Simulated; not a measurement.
For MgS (model structure, started from the PtS type, P4₂/mmc, No. 131, 4 atoms in the cell), PBE (plane waves, PAW) gives:

```
Item                                     Value
------------------------------  --------------
equilibrium lattice constant a         3.719 Å
lattice parameter c                    6.791 Å
formation enthalpy              -1.054 eV/atom
```

Problem. What does PBE-D3(BJ) (PAW) give for the same quantities?

Solution. 
- lattice constant a: 3.654 Å (decreases by 1.7 %)
- lattice parameter c: 6.749 Å (shrinks by 0.6 %)
- formation enthalpy: -1.076 eV/atom (moves by -0.022 eV/atom)

Changes are worked out from the printed values.

Unless a cell is named, each level is at its own relaxed cell (PBE 23.48, PBE-D3(BJ) 22.52 Å³/atom).

The program's density-functional and Hartree–Fock values are scalar-relativistic unless marked +SOC, with PAW data made under PBE.

A model structure was made by putting elements into a prototype or built by hand; it is no filed structure, need not be a known phase, and can be a saddle point held by its symmetry.
